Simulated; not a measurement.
Consider this model of liquid or glassy (it is in mid-quench) Si15B15N35. The frame is taken from the quench, at a set temperature of 2392 K (mean kinetic temperature of the ramp that ends there 2564 K), run with the CHGNet potential and a short-range wall. N atoms were pushed apart under 1.9 Å during the dynamics, to hinder bonds among them. The volume is set by the preparation, not predicted. It is a model cell: composition and starting density were chosen by hand, and all elements were melted together. Levels lie close to the Fermi energy in this frame, and no moments were tried. The stretch lasted under a few ps.

```xyz
65
Lattice="9.3232 0.0000 0.0000 0.0000 9.3232 0.0000 0.0000 0.0000 9.3232" Properties=species:S:1:pos:R:3 pbc="T T T"
Si     7.6261     5.5807     7.7761
Si     0.7974     5.3836     2.2294
Si     1.2813     4.6499     7.2462
Si     5.0177     0.1022     6.2791
Si     2.3942     5.5668     0.3436
Si     7.9606     9.0311     6.5213
Si     7.5329     7.7741     0.6579
Si     4.6492     4.5229     3.3926
Si     4.9704     1.7458     4.0578
Si     4.8045     0.4516     1.3987
Si     2.3328     4.2899     4.8342
Si     0.3556     2.4807     4.9881
Si     3.5219     6.8084     1.8678
Si     2.3806     7.8089     5.8155
Si     5.0712     7.2576     8.1646
B      6.2927     6.1408     3.0896
B      6.1831     8.7529     4.1011
B      2.6418     0.1216     0.6273
B      6.5309     0.4962     8.6739
B      4.7589     3.3521     6.1542
B      3.5799     2.7026     1.0179
B      5.0785     2.5089     8.0926
B      8.8368     1.0910     0.0230
B      7.6675     5.3137     1.0416
B      0.2328     3.8088     0.4313
B      0.7245     6.9559     6.5176
B      6.2748     6.4219     5.4766
B      0.7045     8.3791     0.1207
B      5.9338     3.9795     8.6064
B      7.3087     4.3295     5.1123
N      5.4852     1.0612     7.9353
N      1.6244     6.6040     1.4538
N      4.9143     3.2088     0.1386
N      0.0763     2.3688     0.3947
N      1.9170     8.7645     8.7390
N      2.0046     6.1568     6.3732
N      4.6042     5.9977     2.7439
N      3.5141     1.2543     0.8841
N      1.2749     4.4905     8.9483
N      9.2472     5.6895     7.2923
N      7.3018     6.3648     1.6928
N      5.5788     3.4353     7.1066
N      8.2818     3.1594     4.9770
N      6.7595     6.9957     8.3553
N      1.6954     4.7415     3.2870
N      6.4758     4.6806     3.7835
N      3.8569     6.4546     9.2734
N      3.5496     8.5797     1.6644
N      0.4809     8.2242     6.0640
N      4.5156     1.8630     5.6989
N      5.2753     7.2787     6.3824
N      6.5159     9.2697     5.4082
N      6.2295     7.1275     4.0245
N      7.8231     0.4842     7.9663
N      9.0744     8.9991     0.8714
N      6.8388     5.3539     6.2447
N      3.9006     4.1998     5.2894
N      2.9357     4.1711     1.1414
N      1.4087     3.6220     5.9546
N      4.4520     2.7323     2.5711
N      8.6915     4.6145     1.4407
N      5.7563     0.2328     3.1235
N      3.4631     9.0643     5.9829
N      7.0320     4.3411     9.0111
N      6.1099     9.0201     0.5689
```

Computed with PBE, scalar-relativistic without spin-orbit coupling (plane waves to 420 eV, PAW). Sampling: the zone centre alone; Fermi-Dirac width 0.1 eV; no spin polarisation. One k-point is coarse where levels lie close to the Fermi energy, as here: forces can move by some tenths of an eV/Å on a denser mesh.

Problem. What static pressure (without the ions' kinetic part) does the frame have on this sampling and cutoff?

Solution. -1.20 GPa

Problem. Predict the force on each atom.

Solution. 
```json
[
 {"atom": "Si1", "Fx": "-1.78", "Fy": "-0.65", "Fz": "-0.65"},
 {"atom": "Si2", "Fx": "-3.76", "Fy": "-0.24", "Fz": "-0.87"},
 {"atom": "Si3", "Fx": "-1.34", "Fy": "1.90", "Fz": "-0.40"},
 {"atom": "Si4", "Fx": "1.40", "Fy": "1.93", "Fz": "2.74"},
 {"atom": "Si5", "Fx": "2.24", "Fy": "-1.79", "Fz": "-2.55"},
 {"atom": "Si6", "Fx": "0.83", "Fy": "0.22", "Fz": "-2.50"},
 {"atom": "Si7", "Fx": "-2.67", "Fy": "1.31", "Fz": "0.20"},
 {"atom": "Si8", "Fx": "2.55", "Fy": "-5.62", "Fz": "2.26"},
 {"atom": "Si9", "Fx": "-0.36", "Fy": "-0.28", "Fz": "-3.57"},
 {"atom": "Si10", "Fx": "2.76", "Fy": "-4.79", "Fz": "4.65"},
 {"atom": "Si11", "Fx": "0.30", "Fy": "2.29", "Fz": "-3.06"},
 {"atom": "Si12", "Fx": "1.59", "Fy": "-2.20", "Fz": "0.16"},
 {"atom": "Si13", "Fx": "-0.53", "Fy": "5.29", "Fz": "-2.98"},
 {"atom": "Si14", "Fx": "1.26", "Fy": "2.14", "Fz": "1.38"},
 {"atom": "Si15", "Fx": "-1.05", "Fy": "-1.78", "Fz": "-0.65"},
 {"atom": "B16", "Fx": "0.72", "Fy": "-2.74", "Fz": "-1.72"},
 {"atom": "B17", "Fx": "1.38", "Fy": "-5.95", "Fz": "0.69"},
 {"atom": "B18", "Fx": "1.85", "Fy": "-3.59", "Fz": "-0.74"},
 {"atom": "B19", "Fx": "-0.82", "Fy": "-1.05", "Fz": "0.05"},
 {"atom": "B20", "Fx": "-5.24", "Fy": "-2.16", "Fz": "-6.54"},
 {"atom": "B21", "Fx": "3.39", "Fy": "4.37", "Fz": "0.73"},
 {"atom": "B22", "Fx": "0.62", "Fy": "-3.67", "Fz": "2.35"},
 {"atom": "B23", "Fx": "1.57", "Fy": "1.35", "Fz": "0.46"},
 {"atom": "B24", "Fx": "-2.42", "Fy": "-5.30", "Fz": "-4.18"},
 {"atom": "B25", "Fx": "-1.14", "Fy": "-3.91", "Fz": "0.16"},
 {"atom": "B26", "Fx": "-3.57", "Fy": "-5.76", "Fz": "2.58"},
 {"atom": "B27", "Fx": "-2.48", "Fy": "3.12", "Fz": "0.45"},
 {"atom": "B28", "Fx": "5.72", "Fy": "2.31", "Fz": "-1.60"},
 {"atom": "B29", "Fx": "-10.04", "Fy": "-3.74", "Fz": "-1.80"},
 {"atom": "B30", "Fx": "0.18", "Fy": "-0.79", "Fz": "-1.80"},
 {"atom": "N31", "Fx": "-2.87", "Fy": "0.15", "Fz": "-1.79"},
 {"atom": "N32", "Fx": "1.10", "Fy": "1.13", "Fz": "0.03"},
 {"atom": "N33", "Fx": "0.14", "Fy": "-1.37", "Fz": "-4.47"},
 {"atom": "N34", "Fx": "-2.03", "Fy": "-2.26", "Fz": "-1.77"},
 {"atom": "N35", "Fx": "-2.39", "Fy": "0.70", "Fz": "4.11"},
 {"atom": "N36", "Fx": "0.43", "Fy": "2.33", "Fz": "-0.94"},
 {"atom": "N37", "Fx": "0.60", "Fy": "0.40", "Fz": "-0.35"},
 {"atom": "N38", "Fx": "-4.77", "Fy": "4.50", "Fz": "-3.03"},
 {"atom": "N39", "Fx": "-0.29", "Fy": "-0.61", "Fz": "-1.53"},
 {"atom": "N40", "Fx": "-0.22", "Fy": "3.28", "Fz": "-0.82"},
 {"atom": "N41", "Fx": "-3.77", "Fy": "7.19", "Fz": "3.39"},
 {"atom": "N42", "Fx": "3.12", "Fy": "2.39", "Fz": "7.82"},
 {"atom": "N43", "Fx": "-5.87", "Fy": "4.44", "Fz": "0.91"},
 {"atom": "N44", "Fx": "3.49", "Fy": "0.93", "Fz": "2.29"},
 {"atom": "N45", "Fx": "3.11", "Fy": "-2.43", "Fz": "7.33"},
 {"atom": "N46", "Fx": "-1.16", "Fy": "0.73", "Fz": "-0.05"},
 {"atom": "N47", "Fx": "0.52", "Fy": "0.29", "Fz": "-0.65"},
 {"atom": "N48", "Fx": "-1.31", "Fy": "-2.49", "Fz": "0.23"},
 {"atom": "N49", "Fx": "-0.48", "Fy": "0.35", "Fz": "-0.24"},
 {"atom": "N50", "Fx": "1.18", "Fy": "0.02", "Fz": "-2.72"},
 {"atom": "N51", "Fx": "-0.93", "Fy": "0.23", "Fz": "1.57"},
 {"atom": "N52", "Fx": "3.39", "Fy": "0.62", "Fz": "1.86"},
 {"atom": "N53", "Fx": "2.13", "Fy": "4.29", "Fz": "5.52"},
 {"atom": "N54", "Fx": "1.74", "Fy": "1.14", "Fz": "3.08"},
 {"atom": "N55", "Fx": "-4.02", "Fy": "-0.87", "Fz": "-0.89"},
 {"atom": "N56", "Fx": "1.90", "Fy": "-1.42", "Fz": "-3.97"},
 {"atom": "N57", "Fx": "1.93", "Fy": "1.48", "Fz": "-2.88"},
 {"atom": "N58", "Fx": "0.08", "Fy": "-2.90", "Fz": "-0.10"},
 {"atom": "N59", "Fx": "-1.55", "Fy": "-2.32", "Fz": "2.27"},
 {"atom": "N60", "Fx": "0.64", "Fy": "1.61", "Fz": "3.87"},
 {"atom": "N61", "Fx": "8.52", "Fy": "-2.67", "Fz": "0.55"},
 {"atom": "N62", "Fx": "-3.46", "Fy": "5.43", "Fz": "-1.24"},
 {"atom": "N63", "Fx": "-3.94", "Fy": "-2.13", "Fz": "-1.15"},
 {"atom": "N64", "Fx": "10.99", "Fy": "7.38", "Fz": "2.55"},
 {"atom": "N65", "Fx": "2.88", "Fy": "0.23", "Fz": "-2.04"}
]
```
(forces in eV/Å)
